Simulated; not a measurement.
Cell and atoms of amorphous Ge$_{22}$Sb$_{7}$Te$_{18}$C$_{4}$:

```
CELL_PARAMETERS angstrom
     11.54963    -0.30784    -0.36843
     -0.30784    10.60153     0.90934
     -0.36843     0.90934    11.00669
ATOMIC_POSITIONS crystal
  Ge 0.86087 0.13372 0.27532
  Ge 0.72903 0.81470 0.38632
  Ge 0.18630 0.89574 0.22709
  Ge 0.56111 0.74370 0.24918
  Ge 0.88890 0.74989 0.14292
  Ge 0.23927 0.56387 0.70330
  Ge 0.96027 0.27861 0.89264
  Ge 0.44340 0.52160 0.80397
  Ge 0.94590 0.98081 0.01207
  Ge 0.93926 0.63949 0.43030
  Ge 0.99229 0.94849 0.30190
  Ge 0.69286 0.17159 0.82327
  Ge 0.74623 0.17444 0.06516
  Ge 0.57505 0.50761 0.31620
  Ge 0.69016 0.39124 0.10325
  Ge 0.45900 0.26961 0.63010
  Ge 0.87641 0.07799 0.57143
  Ge 0.36112 0.71015 0.52011
  Ge 0.42310 0.49344 0.03927
  Ge 0.39185 0.91599 0.34357
  Ge 0.50105 0.24322 0.26236
  Ge 0.16637 0.36239 0.84893
  Sb 0.36969 0.72820 0.08195
  Sb 0.54430 0.75404 0.68417
  Sb 0.35686 0.93121 0.67930
  Sb 0.70256 0.53546 0.88440
  Sb 0.98090 0.72561 0.70083
  Sb 0.85387 0.49107 0.25225
  Sb 0.11665 0.43066 0.52486
  Te 0.21038 0.74748 0.84224
  Te 0.16319 0.64726 0.20898
  Te 0.90396 0.32695 0.64362
  Te 0.08316 0.97319 0.52514
  Te 0.62429 0.98204 0.50022
  Te 0.17342 0.99996 0.98782
  Te 0.22559 0.21434 0.68731
  Te 0.03197 0.31647 0.26610
  Te 0.54839 0.05137 0.15598
  Te 0.46659 0.04469 0.87610
  Te 0.84091 0.91732 0.79350
  Te 0.67013 0.77123 0.03808
  Te 0.67096 0.28155 0.43139
  Te 0.74922 0.62033 0.57027
  Te 0.31463 0.14772 0.38641
  Te 0.38056 0.47678 0.44262
  Te 0.95753 0.53085 0.93318
  Te 0.27024 0.29780 0.06773
  C  0.53857 0.41795 0.16930
  C  0.62919 0.35389 0.81251
  C  0.52416 0.37595 0.75911
  C  0.88248 0.79689 0.31602
```

All values below come from PBE-D3(BJ), scalar-relativistic without spin-orbit coupling, PAW (unnamed code default set, large-core Te) (plane waves to 420 eV). Neutral PBE cell, which sets pressure and energy: sampling: a 2×2×2 Γ-centred mesh; Fermi-Dirac width 0.05 eV; collinear spin, started from a total moment of 1 μB.

It comes from a melt-quench run on a machine-learned potential (CHGNet), relaxed afterwards by DFT. The hot cell was widened where its pressure passed 15 GPa and was brought back towards the set density. It is the lowest in DFT energy of 3 quenches. It is a model cell: composition and starting density were chosen by hand, and all elements were melted together. The geometry includes D3(BJ) dispersion. Its density started from a set value of 5.82 and ended at 5.96 g/cm³. The simulated quench (nominally 110 K/ps over its main leg) is rapid and tends to freeze in more defects than a deposited or slowly cooled glass has. One small periodic cell is one sample of the glass; other quenches scatter about these values. Volume and shape were free in the relaxation.

Give the pressure and the spacing of the highest filled and lowest empty levels.


The pressure on a 2×2×2 Γ-centred mesh is 0.26 GPa and the largest force and stress component on that mesh (the relaxation ran on one k-point at (1/4, 1/4, 1/4)) is 0.36 eV/Å and 0.3 GPa. There is no gap on a 2×2×2 Γ-centred mesh (PBE): a half-filled band crosses the Fermi energy, so filled and empty levels overlap by 0.12 eV. The net moment is 0.00 μB.

The levels at the Fermi energy are partly filled. This cell holds an odd number of electrons (537), so with no net moment the count alone rules out a gap. A closed spacing in one fast-quenched cell at PBE doesn't show the material to be a metal.

Bonds are counted up to Ge-Ge 2.85 Å, Ge-Sb 2.98 Å, Ge-Te 3.06 Å, Ge-C 2.34 Å, Sb-Sb 3.16 Å, Sb-Te 3.36 Å, Sb-C 2.58 Å, Te-Te 3.31 Å, Te-C 2.57 Å, C-C 1.82 Å.
